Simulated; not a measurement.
Unnamed-code run on LaB6 (P4mm, 7 atoms in the cell): self-consistent single point.

Computed with PBE, PAW files (plane waves; the unnamed code).

The change in words: lattice scaled by 0.98; kpoints.mp_grid.grid: 8 8 8 → 16 16 16; scf.occupations.width: 0.1 eV → 0.05 eV. Reference geometry:
```
CELL_PARAMETERS angstrom
      4.14752     0.00000     0.00000
      0.00000     4.14752     0.00000
      0.00000     0.00000     4.14752
ATOMIC_POSITIONS crystal
  La 0.00000 0.00000 0.01205
  B  0.80100 0.50000 0.50000
  B  0.50000 0.19900 0.50000
  B  0.50000 0.80100 0.50000
  B  0.19900 0.50000 0.50000
  B  0.50000 0.50000 0.80100
  B  0.50000 0.50000 0.19900
```

Reference input (self-consistent single point, DFT, PBE, plane waves, PAW files): basis.ecutwfc = 420 eV; kpoints.mp_grid.grid = 8 8 8; hamiltonian.xc = pbe; hamiltonian.pseudopotentials = {kind: paw} (the program's default PAW files); scf.occupations.method = fermi_dirac; scf.occupations.width = 0.1 eV. This run's input differs from it in these lines:

Unnamed-code input:
```diff
@@ -3,5 +3,5 @@
   lattice:
-    - [4.147520, 0.000000, 0.000000]
-    - [0.000000, 4.147520, 0.000000]
-    - [0.000000, 0.000000, 4.147520]
+    - [4.064570, 0.000000, 0.000000]
+    - [0.000000, 4.064570, 0.000000]
+    - [0.000000, 0.000000, 4.064570]
   atoms:
@@ -17,3 +17,3 @@
 kpoints:
-  mp_grid: { grid: [8, 8, 8] }
+  mp_grid: { grid: [16, 16, 16] }
 hamiltonian:
@@ -22,3 +22,3 @@
 scf:
-  occupations: { method: fermi_dirac, width: 0.1 }
+  occupations: { method: fermi_dirac, width: 0.05 }
 output:
```

The program printed (abridged):

```
SCF iter   1: F=—  HF=-7192.320896 eV  |F-HF|=—  |Δ(HF+E_count)|=         —  Δρ=7.96e-2  dr2=8.44e0  ethr=3.10e-3  ⟨swp⟩=5.6  Hψ=45678  notcnv=0  defer=2
all-band conjugate gradients solve this SCF's bands
preconditioner: auto → Kerker (q_TF=auto, 2.372 Å⁻¹)
SCF iter   2: F=—  HF=-7190.498808 eV  |F-HF|=—  |Δ(HF+E_count)|=    1.82e0  Δρ=4.54e-2  dr2=3.01e0  ethr=3.10e-3  ⟨swp⟩=3.3  Hψ=20673  notcnv=0  defer=478
   [... lines left out ...]
SCF iter   5: F=—  HF=-7189.542176 eV  |F-HF|=—  |Δ(HF+E_count)|=   2.38e-3  Δρ=9.80e-4  dr2=8.69e-4  ethr=3.52e-5  ⟨swp⟩=3.2  Hψ=16445  notcnv=0  defer=491
SCF iter   6: F=—  HF=-7189.542232 eV  |F-HF|=—  |Δ(HF+E_count)|=   5.58e-5  Δρ=1.30e-4  dr2=9.81e-6  ethr=3.00e-6  ⟨swp⟩=2.9  Hψ=16617  notcnv=0  defer=491
SCF iter   7: F=—  HF=-7189.542174 eV  |F-HF|=—  |Δ(HF+E_count)|=   5.77e-5  Δρ=3.69e-5  dr2=1.93e-6  ethr=3.38e-8  ⟨swp⟩=2.0  Hψ=13992  notcnv=0  defer=490
SCF iter   8: F=-7189.542174 eV  HF=-7189.542174 eV  |F-HF|=2.26e-9  |Δ(HF+E_count)|=   2.60e-7  Δρ=4.95e-6  dr2=1.74e-8  ethr=3.45e-10  ⟨swp⟩=10.7  Hψ=55665  notcnv=0
SCF 1 converged in 8 iterations: F = -7189.542174 eV  dr2 = 1.74e-8
Free energy (F): -7189.542174 eV
Internal energy: -7189.534313 eV  (E = F + TS)
E sigma→0 (E₀):  -7189.538244 eV
Entropy (-TS):   -0.007861 eV (-1.123 meV/atom)
Fermi energy:    12.929716 eV
--- Forces (eV/Å), atoms counted from 1 ---
  atom   1  La     0.00000000     0.00000000    -0.35640246
  atom   2  B      0.00378198     0.00000000     0.07858435
  atom   3  B      0.00000000    -0.00378198     0.07858435
  atom   4  B     -0.00000000     0.00378198     0.07858435
  atom   5  B     -0.00378198     0.00000000     0.07858435
  atom   6  B      0.00000000     0.00000000     0.03367685
  atom   7  B     -0.00000000     0.00000000     0.00836271
--- Stress (GPa, compression-positive) ---
       12.985562       0.000000       0.000000
        0.000000      12.985562       0.000000
        0.000000       0.000000      13.039234
  P = ⅓ Tr σ = 13.0035 GPa (130.035 kbar)
  The stress holds the Pulay correction. Without it, at fixed plane waves, as pw.x and ABINIT print it: P = 12.8284 GPa
```

The run converged in 8 iterations. Against the reference run the free energy rises by 27.3 meV/atom, the pressure goes from 0.84 to 13.00 GPa and the largest force goes from 0.278 to 0.356 eV/Å.

The starting cell has typed, rounded lattice constants, without a prior relaxation at this level. Its lattice was rescaled by up to half a per cent. One atom was moved a little off its site on purpose. For this run, on top of that: lattice scaled by 0.98. With a pressure of about 13 GPa the cell is away from its equilibrium volume at this level. The unnamed code's pressure includes its estimate of the finite-basis (Pulay) stress.

Cost on one core of a shared machine: roughly 40 s.
